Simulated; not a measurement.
We consider spinel CdAl₂O₄, described by LDA (plane waves, PAW).

Settings: plane-wave cutoff 520 eV, 8×8×8 k mesh, Fermi–Dirac smearing 0.01 eV, scalar-relativistic PAW data made under PBE.

A third-order Birch–Murnaghan fit to the energies gives V0 = 10.192 Å³/atom, B0 = 201 GPa, B′ = 4.3.

| V (Å³/atom) | P (GPa) |
|---|---|
| 9.784 | (withheld) |
| 9.988 | (withheld) |
| 10.192 | 0.00 |
| 10.395 | (withheld) |
| 10.599 | (withheld) |

Q: Estimate the withheld pressures from this fit; the answers are the runs' own values.

A: 
- 9.784, P (GPa): 8.95
- 9.988, P (GPa): 4.24
- 10.395, P (GPa): -3.82
- 10.599, P (GPa): -7.26

The formula P = (3/2) B0 (x^(7/3) − x^(5/3)) [1 + (3/4)(B′ − 4)(x^(2/3) − 1)] with x = V0/V meets the computed pressures within 0.03 GPa when these rounded values are put in.

Static lattice: no zero-point or thermal effects.

The program is a first-principles code.
